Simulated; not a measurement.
The parent structure is AlP in the zinc blende structure (space group F-43m, No. 216; a = 5.4786 Å). Axes: x, y, z lie along the cube axes.

Method: r2SCAN, PAW, cutoff 500 eV, scalar-relativistic without spin-orbit coupling.

For the base:

| Quantity | Value |
|---|---|
| Shortest interatomic distance | 237.2 pm |
| Band gap | 1.93 eV |
| Smallest direct gap | 3.91 eV |

It is then changed as follows: biaxial strain −0.96 %, plane normal [111], relaxed out of plane (Cartesian); in-plane vectors clamped, the third vector and the atoms free.

### Question
What does the calculation give for the shortest interatomic distance after the change?

### Answer
The shortest interatomic distance decreases by 1.4 pm (237.2 pm → 235.8 pm).

### Question
How does this affect the band gap?

### Answer
The band gap shrinks by 0.08 eV (1.93 eV → 1.85 eV).

### Question
Estimate the effect on the out-of-plane strain.

### Answer
The out-of-plane strain amounts to +0.49 %.

### Question
Predict the new smallest direct gap.

### Answer
The smallest direct gap increases by 0.056 eV to 3.96 eV.

No phonon test of stability was made.
